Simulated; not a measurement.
**How far PBE and r2SCAN part for TiSi, pressure −1 GPa**

Consider TiSi (space group Pnma, No. 62; a = 6.5348 Å, b = 3.6472 Å, c = 5.0091 Å; a cell from a computed database, its experimental status unchecked).

(Cell as relaxed with PBE.)

Levels (PAW, earlier PAW set): PBE (420 eV, spin-orbit coupling left out); r2SCAN (500 eV, scalar-relativistic without spin-orbit coupling).

Each level relaxes its own structure.

```csv
base,PBE,r2SCAN
volume per atom,14.92 Å³,14.75 Å³
band gap,zero,zero
```

Now apply this change: hydrostatic tension (pressure −1 GPa).

```tsv
quantity	PBE	r2SCAN
volume per atom	15.03 Å³	[?]
band gap	zero	[?]
```

Problem. What does r2SCAN give?

Solution. 
- volume per atom, r2SCAN: 14.85 Å³
- band gap, r2SCAN: zero

PBE's volume per atom lies 0.18 Å³ above r2SCAN's (1.2 %); the two agree on the band gap. Neither level is exact; r2SCAN is the comparison here, not a measurement.

Load acts through the strain it causes; cell and atoms are relaxed under it. Stability against distortions was not tested. The final runs are not spin-polarised.
